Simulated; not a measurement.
Structure of amorphous Si22O22C11N11H8 (periodic cell):

```xyz
74
Lattice="9.8447 0.0000 0.0000 0.0000 9.8447 0.0000 0.0000 0.0000 9.8447" Properties=species:S:1:pos:R:3 pbc="T T T"
Si     1.4412     2.8597     4.4064
Si     5.7718     3.9600     5.3166
Si     4.0098     9.6070     7.5107
Si     8.5788     3.3969     6.3005
Si     5.5375     7.7724     9.6333
Si     7.7732     2.1275     8.8176
Si     0.7875     2.3559     9.1044
Si     2.9563     0.0525     4.6125
Si     9.3289     7.1079     3.2992
Si     2.7682     3.7858     9.4306
Si     0.8630     8.7892     8.4757
Si     3.9890     9.7121     1.4755
Si     1.4316     8.2303     5.2383
Si     8.0778     7.1310     7.8410
Si     6.9040     6.1164     4.7950
Si     2.7832     6.5053     0.5755
Si     8.6042     8.1993     0.7746
Si     5.0866     2.4719     0.7678
Si     2.5977     5.6952     3.6657
Si     5.3105     5.8289     1.9007
Si     5.7758     2.1020     6.6856
Si     4.4039     1.8355     3.6918
O      4.3505     3.6713     9.7595
O      6.5692     2.2034     0.0854
O      0.8350     2.5625     2.7926
O      4.3625     8.3434     8.4334
O      2.2076     6.0963     2.0894
O      4.0392     1.2614     0.5921
O      3.9195     9.3653     5.8865
O      7.9910     0.6413     3.3239
O      2.2572     6.9122     4.7474
O      9.7438     7.5690     1.7630
O      1.8541     4.4396     4.4588
O      9.2113     7.9388     8.9874
O      6.6045     7.5598     8.3191
O      2.0688     2.9444     8.1863
O      5.3520     9.0512     0.8618
O      2.2952     5.3396     9.3560
O      9.8177     8.1553     4.4865
O      8.6151     0.6525     8.9136
O      5.1139     0.9869     7.6367
O      5.0886     2.6593     2.4165
O      1.1567     8.2776     6.9108
O      5.2828     3.7045     6.8898
C      4.3940     5.6026     3.4843
C      6.7984     6.8929     2.1483
C      8.8731     4.3450     7.9402
C      0.1482     0.6732     8.7316
C      9.5127     1.1573     5.2340
C      2.0880     8.2060     0.0721
C      9.0780     3.4346     9.1054
C      7.5395     6.9336     3.3207
C      1.8105     3.0449     2.0214
C      8.6941     0.8581     4.2280
C      7.5882     4.3768     5.1231
N      2.4928     9.1585     0.8164
N      4.4992     6.5591     0.5595
N      7.1214     7.3368     0.8959
N      5.2919     5.3882     4.5042
N      2.8023     1.8243     4.5910
N      4.0321     0.1717     3.1881
N      8.5418     5.5607     8.0944
N      0.0539     2.5401     5.4514
N      7.4593     2.2239     7.1188
N      5.5282     2.2446     4.9414
N      1.7000     2.9263     0.7201
H      6.0347     4.5892     1.4691
H      2.6872     0.2968     7.9611
H      8.4104     7.8431     6.5924
H      8.5222     9.6245     1.0689
H      9.6699     0.4057     6.0062
H      0.1151     5.7996     3.5602
H      7.8451     4.0218     4.1095
H      8.9769     3.9588     0.2201
```

Computed with PBE, scalar-relativistic without spin-orbit coupling (plane waves to 420 eV, PAW). In the spin-polarised cell the level spacing at the Fermi energy can part levels of unlike spin.

It comes from a melt-quench run on a machine-learned potential (CHGNet), relaxed afterwards by DFT. O and N atoms were pushed apart under 1.9 Å during the dynamics, to hinder bonds among them. The hot cell started wider than the set density and was brought back towards it in steps. It is the lowest in DFT energy of 2 quenches. It is a model cell: composition and starting density were chosen by hand, and all elements were melted together. No dispersion term was used. Its density started from a set value of 2.20 and ended at 2.20 g/cm³. The quench (nominally 590 K/ps over its main leg) was far faster than any real one, so the model tends to hold more defects than a real film. A cell of this size samples the disorder only roughly. The volume was held where the preparation left it, at a PBE pressure of 1.4 GPa. Stress components on the final sampling reach 4.1 GPa.

Neighbours within Si-Si 2.60 Å, Si-O 1.98 Å, Si-C 2.19 Å, Si-N 2.14 Å, Si-H 1.72 Å, O-O 1.58 Å, O-C 1.58 Å, O-N 1.64 Å, O-H 1.16 Å, C-C 1.78 Å, C-N 1.66 Å, C-H 1.32 Å, N-N 1.70 Å, N-H 1.22 Å, H-H 0.90 Å count as bonded. Two cations that share two anions don't count as bonded, nor two that share one unless they lie closer than Si-Si 2.38 Å, Si-C 2.00 Å, C-C 1.63 Å.

Task: Give the coordination numbers, mean bond lengths and angles.

Result: 
```
Quantity                                               Result
-----------------------  ------------------------------------
Mean coordination of Si  4.00 (1 with 3, 20 with 4, 1 with 5)
Mean coordination of O   2.00 (1 with 1, 20 with 2, 1 with 3)
Mean coordination of C    3.00 (2 with 2, 7 with 3, 2 with 4)
Mean coordination of N              2.82 (2 with 2, 9 with 3)
Mean coordination of H                        1.00 (8 with 1)
Mean Si-O bond           1.669 Å (spread 0.048 Å, 41 counted)
Mean Si-N bond           1.766 Å (spread 0.059 Å, 25 counted)
Mean Si-C bond           1.865 Å (spread 0.048 Å, 15 counted)
Mean C-C bond             1.404 Å (spread 0.067 Å, 3 counted)
Bond angle at Si                    mean 109.0°, spread 11.7°
Bond angle at O                     mean 129.7°, spread 18.9°
Bond angle at C                     mean 117.4°, spread 15.2°
Bond angle at N                     mean 119.2°, spread 19.6°
```

Task: Which atoms depart from the most common coordination of their element?

Result: Si5 has 5 (O37 1.68 Å, O35 1.71 Å, N57 1.77 Å, O26 1.77 Å, N58 1.98 Å); Si15 has 3 (N59 1.79 Å, C52 1.80 Å, C55 1.90 Å); O30 has 1 (C54 1.17 Å); O34 has 3 (Si17 1.76 Å, Si11 1.80 Å, Si14 1.80 Å); C51 has 4 (H74 1.10 Å, C47 1.49 Å, Si6 1.87 Å, Si7 1.89 Å); C53 has 2 (N66 1.31 Å, O25 1.33 Å); C54 has 2 (O30 1.17 Å, C49 1.33 Å); C55 has 4 (H73 1.10 Å, Si4 1.82 Å, Si2 1.87 Å, Si15 1.90 Å); N56 has 2 (C50 1.27 Å, Si12 1.73 Å); N62 has 2 (C47 1.27 Å, Si14 1.66 Å).
